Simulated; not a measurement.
Start from BP in the zinc blende structure (space group F-43m, No. 216; a = 4.537 Å). Axes: x, y, z lie along the cube axes.

Calculations: r2SCAN (plane waves to 500 eV, PAW, without spin-orbit coupling).

A first run, uniaxial strain ε_zz = +1.29 %, gives secant values C11 ≈ 360 GPa and C12 ≈ 69 GPa from its stress. A second run applies biaxial strain −1.02 %, plane normal [001], relaxed out of plane.

Task: What does linear elasticity predict for −ε⊥/ε∥ in the second run, and what does the run give?

Result: Linear elasticity: 2 C12/C11 = 0.38. The run gives 0.40; any difference comes from nonlinear terms at these strains and numerical noise.

Stability against distortions was not tested.

The program is a code for electronic structure.
